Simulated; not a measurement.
Take KTaO3 in the cubic perovskite structure (space group Pm-3m, No. 221) as the base.

```
CELL_PARAMETERS angstrom
      3.98928     0.00000     0.00000
      0.00000     3.98928     0.00000
      0.00000     0.00000     3.98928
ATOMIC_POSITIONS crystal
  K  0.00000 0.00000 0.00000
  Ta 0.50000 0.50000 0.50000
  O  0.00000 0.50000 0.50000
  O  0.50000 0.50000 0.00000
  O  0.50000 0.00000 0.50000
```

Cartesian axes are those of the cell as printed.

The values are results of r2SCAN (plane waves to 500 eV, PAW, no SOC), earlier PAW set, not measurements.

Strains are applied to the cell and any free atomic positions relax; under biaxial strain the out-of-plane vector relaxes too.

One change was made to it. Results:

The pressure (mean of the normal stresses, compression positive) rises by 4.27 GPa to 4.28 GPa; the energy goes up by 5.7 meV/atom; the band gap increases by 0.03 eV to 2.67 eV.

Task: What was done to the base?
A. biaxial strain −1.16 %, plane normal [001], relaxed out of plane
B. tensor shear ε_xz = −3.10 %
C. isotropic strain −1.22 %
D. isotropic strain +5.40 %

Result: A, biaxial strain −1.16 %, plane normal [001], relaxed out of plane. For comparison, the band gap in the other runs: isotropic strain −1.22 % gives 2.74 eV; tensor shear ε_xz = −3.10 % gives 2.48 eV; isotropic strain +5.40 % gives 2.20 eV.

Spin-orbit coupling, missing from the scalar runs, can matter with Ta. Whether these cells are dynamically stable was not tested.

The program is a quantum-chemistry and plane-wave code.
